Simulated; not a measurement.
## (Cu,Ag)2ZnSnSe4: AgCuSnZnSe₄

A 16-atom cell of (Cu,Ag)2ZnSnSe4 started in the kesterite structure, site fractions Cu 0.500, Ag 0.500, short-range order -1.00 in the first shell of the mixed sites (0 is random, a negative value favours unlike neighbours), space group I-4 at the end, an ordered arrangement that its symmetry holds.

The mixing enthalpy is taken against the end members in the kesterite type (which need not be the stable form of Cu2SnZnSe4 and Ag2SnZnSe4), relaxed in the same cell and mesh.

All values below come from PBE (plane waves to 420 eV, PAW). Spin–orbit coupling is left out. Its k-point mesh 4×4×2, Fermi–Dirac width 0.01 eV.

volume per atom: 25.49 Å³
Cu–Se bonds: 2.450 Å on average, from 2.450 to 2.450 (8)
Ag–Se bonds: 2.642 Å on average, from 2.642 to 2.642 (8)
Se–Zn bonds: 2.489 Å on average, from 2.489 to 2.489 (8)
Se–Sn bonds: 2.625 Å on average, from 2.625 to 2.625 (8)
mixing enthalpy per site of the mixed sublattice: 33 meV
departure of the mean lattice parameter from Vegard's line: under 0.15 %, inside the noise of the relaxations
PBE gap over the mesh and listed points off it: 0.07 eV, between inverted bands (at Γ the s-like state that should form the conduction band edge lies below the highest filled level, so this isn't the usual semiconductor gap)

```
CELL_PARAMETERS angstrom
      5.90078     0.00000     0.00000
      0.00000     5.90078     0.00000
      0.00000     0.00000    11.71318
ATOMIC_POSITIONS crystal
  Cu 0.00000 0.00000 0.00000
  Cu 0.50000 0.50000 0.50000
  Ag 0.00000 0.50000 0.25000
  Ag 0.50000 0.00000 0.75000
  Zn 0.50000 0.00000 0.25000
  Zn 0.00000 0.50000 0.75000
  Sn 0.00000 0.00000 0.50000
  Sn 0.50000 0.50000 0.00000
  Se 0.24851 0.77397 0.12297
  Se 0.74851 0.27397 0.62297
  Se 0.27397 0.25149 0.37703
  Se 0.77397 0.75149 0.87703
  Se 0.25149 0.72603 0.62297
  Se 0.75149 0.22603 0.12297
  Se 0.22603 0.24851 0.87703
  Se 0.72603 0.74851 0.37703
```
